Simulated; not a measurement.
**hcp Zr (1 0 0) on 3C silicon carbide (1 1 1) (film strained to the substrate, started from cuts of the bulks and a machine-learned relaxation; slabs C12Si12 and Zr8, which can lie off the formulas)**

A periodic stack without vacuum, hcp Zr (1 0 0) on 3C silicon carbide (1 1 1) (film strained to the substrate, started from cuts of the bulks and a machine-learned relaxation; slabs C12Si12 and Zr8, which can lie off the formulas): substrate slab C12Si12, film Zr8, surface cells [[-1, 2], [-1, 0]] and [[0, 1], [-1, 0]], film strained by -4.2 and +3.8 %, outermost planes C/Si and Zr/Zr as cut, which need not be the usual terminations and can put a slab off its formula.

The start was prepared with a machine-learned potential, and the result is one local minimum, with the in-plane cell held and forces under 0.04 eV/Å; the film did not keep its (1 0 0) form: the Zr atoms have rearranged into flat close-packed layers stacked ABAB, as in hcp Zr seen along (0 0 0 1), and the distances below belong to that film.

The numbers are results of PBE (plane waves to 420 eV, PAW), not measurements. No spin–orbit coupling; the runs are not spin-polarised; PBE gaps are too small against experiment. Its k-point mesh 6×10×1, Fermi–Dirac width 0.05 eV.

The interface area is 16.6 Å². The period comes out as 25.98 Å and the heights between the nearest atoms of the two slabs at the two interfaces is 2.12 and 1.09 Å. The Si–Zr contacts across the interfaces within 1.22 times the sum of covalent radii comes out as 12, mean 3.12 Å; half are shorter bonds at the Si face, and half are longer distances past the outermost C at the other interface. The C–Zr contacts across the interfaces within 1.22 times the sum of covalent radii is 6, mean 2.10 Å. The estimate of the barrier is withheld, since the two interfaces are unlike and the slope of the mean potential energy in the substrate is -4.1 MV/cm × e.

```xyz
32
Lattice="5.3629 -0.0012 0.1309 -0.0002 3.0969 0.0438 1.0942 -0.3714 26.0090" Properties=species:S:1:pos:R:3 pbc="T T T"
C      4.4300     2.3563     0.4227
C      1.7475     0.8089     0.3346
C      2.5834     2.3210     2.8817
C      5.2650     0.7720     2.9257
C      0.7357     2.2862     5.3658
C      3.4172     0.7371     5.4090
C      4.2498     2.2502     7.9801
C      1.5688     0.7023     7.8933
C      2.4010     2.2156    10.4653
C      5.0823     0.6665    10.5070
C      0.5498     2.1809    12.9420
C      3.2323     0.6317    12.9874
Si     1.7051     0.7818     2.1986
Si     4.3868     2.3297     2.2864
Si     5.2204     0.7456     4.8157
Si     2.5387     2.2947     4.7719
Si     3.3718     0.7108     7.2993
Si     0.6904     2.2599     7.2562
Si     1.5232     0.6762     9.7835
Si     4.2039     2.2241     9.8702
Si     5.0353     0.6404    12.3976
Si     2.3538     2.1892    12.3568
Si     3.1916     0.6060    14.8712
Si     0.4965     2.1539    14.8261
Zr     4.0138     2.1230    17.0375
Zr     1.3336     0.5763    16.9468
Zr     4.7624     0.5299    19.7918
Zr     2.0835     2.0806    19.7448
Zr     3.8317     2.0368    22.4129
Zr     1.1510     0.4891    22.3244
Zr     4.6561     0.4514    25.2976
Zr     1.9748     2.0009    25.2516
```
